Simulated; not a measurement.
The parent structure is Pt in the fcc (Cu type) structure (space group Fm-3m, No. 225; a = 3.970 Å). Axes: x, y, z lie along the cube axes.

Computed with PBE, PAW, 420 eV (spin-orbit coupling left out).

Free-standing slabs (1 atom(s) a layer) normal to [111] with 15 Å of vacuum; in-plane cell held at bulk.

One change was made to it. Results:

```csv
quantity,base,after
excess energy per area of both faces (slab less bulk energy over the cell's area: twice a surface energy) (uncertain by up to 0.07 J/m²),–,3.1 J/m²
shortest interatomic distance,2.807 Å,2.807 Å
```

Task: What was done to the base?
(A) 6 layers
(B) 7 layers
(C) 4 layers
(D) 3 layers
(E) 5 layers

Result: D, 3 layers. For comparison, the shortest interatomic distance in the other runs: 5 layers gives 2.787 Å; 6 layers gives 2.792 Å; 7 layers gives 2.796 Å; 4 layers gives 2.787 Å.

Slab and bulk use different k-meshes, which limits the precision of the excess energy. Whether these cells are dynamically stable was not tested. The final runs are not spin-polarised.
